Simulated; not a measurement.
Data:

End structure of a constructed model of the (111)A surface of zinc-blende InP, In-terminated, 2x2 P adatom at H3 (bottom of the slab: 3 H on 4 bottom sites):

```yaml
crystal:
  lattice:
    - [8.42871, 0.00000, 0.00000]
    - [-4.21436, 7.29948, 0.00000]
    - [0.00000, 0.00000, 30.00000]
  atoms:
    - { symbol: P, position: [0.00236, 0.99793, 0.32857] }
    - { symbol: P, position: [0.49528, 0.99764, 0.32839] }
    - { symbol: P, position: [0.00236, 0.50443, 0.32857] }
    - { symbol: P, position: [0.49954, 0.49977, 0.31138] }
    - { symbol: In, position: [0.34646, 0.19249, 0.35146] }
    - { symbol: In, position: [0.83288, 0.16644, 0.35204] }
    - { symbol: In, position: [0.34646, 0.65397, 0.35146] }
    - { symbol: In, position: [0.80743, 0.65372, 0.35086] }
    - { symbol: P, position: [0.33333, 0.16667, 0.43741] }
    - { symbol: P, position: [0.83333, 0.16667, 0.43741] }
    - { symbol: P, position: [0.33333, 0.66667, 0.43741] }
    - { symbol: P, position: [0.83333, 0.66667, 0.43741] }
    - { symbol: In, position: [0.16667, 0.33333, 0.46608] }
    - { symbol: In, position: [0.66667, 0.33333, 0.46608] }
    - { symbol: In, position: [0.16667, 0.83333, 0.46608] }
    - { symbol: In, position: [0.66667, 0.83333, 0.46608] }
    - { symbol: P, position: [0.16644, 0.33322, 0.55093] }
    - { symbol: P, position: [0.66164, 0.32268, 0.55251] }
    - { symbol: P, position: [0.17757, 0.83879, 0.55250] }
    - { symbol: P, position: [0.66164, 0.83895, 0.55251] }
    - { symbol: In, position: [0.99879, 0.99741, 0.57705] }
    - { symbol: In, position: [0.50049, 0.00024, 0.59249] }
    - { symbol: In, position: [0.99879, 0.50137, 0.57705] }
    - { symbol: In, position: [0.50272, 0.50136, 0.57685] }
    - { symbol: P, position: [0.00192, 0.00340, 0.66242] }
    - { symbol: P, position: [0.50030, 0.00015, 0.68512] }
    - { symbol: P, position: [0.00192, 0.49852, 0.66242] }
    - { symbol: P, position: [0.49633, 0.49817, 0.66223] }
    - { symbol: In, position: [0.31531, 0.18508, 0.70310] }
    - { symbol: In, position: [0.87030, 0.18515, 0.70309] }
    - { symbol: In, position: [0.31531, 0.63023, 0.70310] }
    - { symbol: In, position: [0.83311, 0.66655, 0.67065] }
    - { symbol: H, position: [0.99745, 0.00080, 0.28106] }
    - { symbol: H, position: [0.50380, 0.00190, 0.28089] }
    - { symbol: H, position: [0.99745, 0.49665, 0.28106] }
    - { symbol: P, position: [0.16713, 0.33357, 0.75662] }
```

Slab: 36 atoms, 13.5 Å thick at the start with caps and adatoms (thin: gaps and levels are the slab's own); k 3x3x1, smearing 0.025 eV, dipole-corrected; 8 atoms held, the rest relaxed; held to the start's symmetry, so lower structures may exist; no spin, no spin-orbit, no U. In PBE it is, or lies within 0.01 eV a 1x1 cell of, the lowest of the 3 structures of its composition computed so far; subsurface sites and larger cells were not tried.

Problem. Give the highest filled level below the top vacuum level at the level the program with PBE.

Solution. 5.06 eV

Problem. What is the computed gap of the slab on its k-mesh (PBE)?

Solution. 0.35 eV
